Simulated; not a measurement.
This concerns the reaction energy. Reaction: 1/3 Ti4AgS8 (P-3m1) + Ag (fcc) → 4/3 TiAgS2 (P-3m1). A negative value means that the right-hand side lies lower.

TiAgS2 (P-3m1), 4 atoms in the cell; this is a structure built by hand that this text hasn't matched to a measured one; metallic (partly filled levels) with PBE; spin state with PBE: run without spin, k-point mesh 12×12×6 on the run's own vectors.
```xyz
4
Lattice="3.5079 0.0000 0.0000 -1.7539 3.0379 0.0000 0.0000 0.0000 6.6306" Properties=species:S:1:pos:R:3 pbc="T T T"
Ti     0.0000     0.0000     0.0000
S      0.0000     2.0253     1.4343
S      1.7539     1.0126     5.1963
Ag     0.0000     0.0000     3.3153
```

Ti4AgS8 (P-3m1), 13 atoms in the cell; this is a structure built by hand that this text hasn't matched to a measured one; metallic (partly filled levels) with PBE; spin state with PBE: run without spin, k-point mesh 6×6×6 on the run's own vectors.
```xyz
13
Lattice="6.8536 0.0000 0.0000 -3.4268 5.9354 0.0000 0.0000 0.0000 6.5047" Properties=species:S:1:pos:R:3 pbc="T T T"
Ti     0.0000     0.0000     0.0000
S      0.0000     1.9935     1.4375
S      0.0000     3.9569     5.0961
Ti    -1.7134     2.9677     0.0000
S     -1.7003     4.9386     1.4375
S      1.7265     0.9968     5.0672
Ti     1.7134     2.9677     0.0000
S      1.7003     4.9386     1.4375
S      5.1271     0.9968     5.0672
Ti     3.4268     0.0000     0.0000
S      3.4268     1.9785     1.4086
S      3.4268     3.9418     5.0672
Ag     0.0000     0.0000     3.2523
```

Ag (fcc, Fm-3m), 1 atom in the cell, k-point mesh 26×26×26 on the run's own vectors. Conventional cell: a = 4.148 Å, b = 4.148 Å, c = 4.148 Å, α = 90.00°, β = 90.00°, γ = 90.00°.

All numbers come from an electronic-structure code, plane waves with PAW, the program's default PAW set, cutoff 420 eV, 500 eV for r2SCAN. The structures are at rest with PBE; other levels are single points on them. Neutral cells; Fermi-Dirac smearing of at most 0.10 eV in the solids, energies taken to zero width. The lattices are those relaxed with PBE, so at other levels the solids can be strained, which adds to the spread. A dispersion term (D3(BJ), or D4 for r2SCAN) was computed beside these levels and is taken off wherever the name lacks it. Nuclei at rest; no vibrational terms. No structure search was made; lower ones may exist.

Problem. What value does PBE give?

Solution. 0.66 eV, for 1/3 Ti4AgS8 (P-3m1) + Ag (fcc) → 4/3 TiAgS2 (P-3m1).

Problem. How does the value move with the functional?

Solution. 
```
Functional  value (eV)  less PBE
----------  ----------  --------
r2SCAN            0.56     -0.10
```

The levels shown span 0.10 eV, from r2SCAN (0.56) to PBE (0.66).
